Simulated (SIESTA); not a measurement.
# Several settings converged on HfO2 (Fm-3m, 3 atoms in the cell)

```
CELL_PARAMETERS angstrom
      0.00000     2.53238     2.53238
      2.53238     0.00000     2.53238
      2.53238     2.53238     0.00000
ATOMIC_POSITIONS crystal
  Hf 0.00000 0.00000 0.00000
  O  0.25000 0.25000 0.25000
  O  0.75000 0.75000 0.75000
```

Base method: GGA PBE, numerical atomic orbitals DZP, PseudoDojo PBE standard norm-conserving potentials (rewritten from UPF to PSML) (SIESTA).

Base settings: XC.functional = GGA; XC.authors = PBE; potentials = PseudoDojo PBE standard; PAO.BasisSize = DZP; PAO.EnergyShift = 0.01 Ry; MeshCutoff = 350 Ry; kgrid.MonkhorstPack = 4 4 4; OccupationFunction = FD; ElectronicTemperature = 20 meV; MaxSCFIterations = 150.

Core times come from one kind of shared machine, to one figure; runs under 30 s give none.

**The force threshold of a relaxation**

On HfO₂ (I4mm, 3 atoms in the cell): one atom moved by 0.15 angstrom.

In this ladder: MD.TypeOfRun = CG; MD.Steps = 40.

The mesh stays at the base's, so the ladder's end is converged at best in this setting alone.

Only quantities that move along the ladder and can be compared are tabulated.

| MD.MaxForceTol | free energy less the last step's (meV/atom) | largest force left (eV/Å) | relaxation steps | core time / last (rough) |
|---|---|---|---|---|
| 0.2 eV/Ang | 0.79 | 0.1864 | 2 | 0.3 |
| 0.1 eV/Ang | 0.07 | 0.0280 | 4 | 0.3 |
| 0.05 eV/Ang | 0.07 | 0.0280 | 4 | 0.5 |
| 0.03 eV/Ang | 0.07 | 0.0280 | 4 | 0.2 |
| 0.02 eV/Ang | 0.02 | 0.0075 | 8 | 0.8 |
| 0.01 eV/Ang | 0.02 | 0.0075 | 8 | 0.4 |
| 0.005 eV/Ang | 0.00 | 0.0025 | 16 | 0.9 |
| 0.002 eV/Ang | 0.00 | 0.0020 | 21 | 1 |

Coarsest MD.MaxForceTol that holds the largest force left within 0.02 eV/Å of the last step, with all finer ones: 0.02 eV/Ang; the step before is off by 0.026 eV/Å.

Coarsest MD.MaxForceTol that holds the free energy within 0.05 meV/atom of the last step, with all finer ones: 0.02 eV/Ang; the step before is off by 0.07 meV/atom.

**The size of the supercell around a displaced atom**

On HfO2 (Fm-3m, 6 atoms in the cell), and larger cells.

Steps: 2 x 1 x 1 supercell, one O atom moved by 0.02 angstrom along z; 2 x 2 x 1 supercell, one O atom moved by 0.02 angstrom along z; and so on, with the mesh thinned in proportion.

Only quantities that move along the ladder and can be compared are tabulated.

```tsv
atoms	largest change of a force by the displacement (eV/Å)	core time / last (rough)
6	0.2947	0.3
12	0.3003	0.5
24	0.3007	1
```

Smallest size that holds the largest change of a force by the displacement within 0.005 eV/Å of the last step, with all finer ones: 12; the step before is off by 0.0059 eV/Å.

On the base run: the starting cell has typed, rounded lattice constants, without a prior relaxation at this level. Its lattice was rescaled by up to half a per cent. Values carry the incompleteness of an atom-centred basis. In the base run, with a pressure of about 6 GPa the cell is away from its equilibrium volume at this level.

Left out of this page: 1 run of the series failed or unconverged.
